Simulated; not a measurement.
A (111) superlattice of 10 double layers of GaP and 5 of InP (both in the zinc blende type), in-plane lattice that of InP; the cell holds Ga10P15In5. The layers are 30.9 Å (GaP) and 17.2 Å (InP) thick, and the averaged potential energy of an electron has a slope of -1.3 MV/cm × e in GaP.

These are PBE (plane waves to 420 eV, PAW) values and carry that method's errors. Scalar-relativistic, without spin–orbit coupling. Its k-point mesh 9×9×1, Fermi–Dirac width 0.01 eV.

**Question.** What slope does periodicity ask of InP, and what drop builds up across GaP?

**Answer.** The potential must return over a period, so the slope in InP is −(-1.3) × 30.9 / 17.2 = +2.3 MV/cm × e if the steps at the two interfaces cancel; the supercell shows +2.6. The drop across GaP is 0.40 eV.
